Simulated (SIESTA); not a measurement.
# A short convergence ladder for SiS2 (I-42d, 6 atoms in the cell)

```yaml
crystal:
  lattice:
    - [-2.79351, 2.79351, 4.35867]
    - [2.79351, -2.79351, 4.35867]
    - [2.79351, 2.79351, -4.35867]
  atoms:
    - { symbol: Si, position: [0.75000, 0.25000, 0.50000] }
    - { symbol: Si, position: [0.00000, 0.00000, 0.00000] }
    - { symbol: S, position: [0.09201, 0.12500, 0.46701] }
    - { symbol: S, position: [0.87500, 0.34201, 0.96701] }
    - { symbol: S, position: [0.65799, 0.62500, 0.53299] }
    - { symbol: S, position: [0.37500, 0.90799, 0.03299] }
```

Base method: LDA PW92, numerical atomic orbitals TZP, PseudoDojo LDA standard norm-conserving potentials (rewritten from UPF to PSML) in SIESTA 5.4.2.

Base settings: XC.functional = LDA; XC.authors = PW92; potentials = PseudoDojo LDA standard; PAO.BasisSize = TZP; PAO.EnergyShift = 0.01 Ry; MeshCutoff = 400 Ry; kgrid.MonkhorstPack = 3 3 3; OccupationFunction = FD; ElectronicTemperature = 50 meV; MaxSCFIterations = 150.

Core times come from one kind of shared machine, to one figure; runs under 30 s give none.

**The force threshold of a relaxation**

On SiS2 (C2, 6 atoms in the cell): one atom moved by 0.15 angstrom.

In this ladder: MD.TypeOfRun = FIRE; MD.Steps = 40.

The mesh stays at the base's, so the ladder's end is converged at best in this setting alone.

Only quantities that move along the ladder and can be compared are tabulated. The cell is held fixed. SIESTA tests the threshold against each force component, while the largest force left is the length of an atom's force vector, so it can lie above the threshold in a converged run.

| MD.MaxForceTol | free energy less the last step's (meV/atom) | largest force left (eV/Å) | relaxation steps | core time / last (rough) |
|---|---|---|---|---|
| 0.2 eV/Ang | 0.66 | 0.1915 | 7 | 0.3 |
| 0.1 eV/Ang | 0.14 | 0.0488 | 16 | 0.7 |
| 0.05 eV/Ang | 0.14 | 0.0488 | 16 | 0.6 |
| 0.03 eV/Ang | 0.08 | 0.0366 | 28 | 1 |
| 0.02 eV/Ang | 0.00 | 0.0122 | 37 | 1 |
| 0.01 eV/Ang | 0.00 | 0.0093 | 40 | 1 |

Coarsest MD.MaxForceTol that holds the largest force left within 0.02 eV/Å of the last step, with all finer ones: 0.02 eV/Ang; the step before is off by 0.027 eV/Å.

Coarsest MD.MaxForceTol that holds the free energy within 0.1 meV/atom of the last step, with all finer ones: 0.03 eV/Ang; the step before is off by 0.14 meV/atom.

On the base run: the starting cell comes from a database of computed structures (which also holds hypothetical and non-ambient phases and stackings), without a prior relaxation at this level. Its lattice was rescaled by up to half a per cent. Values carry the incompleteness of an atom-centred basis. In the base run, with a pressure of about -3 GPa the cell is away from its equilibrium volume at this level.

Left out of this page: 2 runs of the series failed or unconverged.
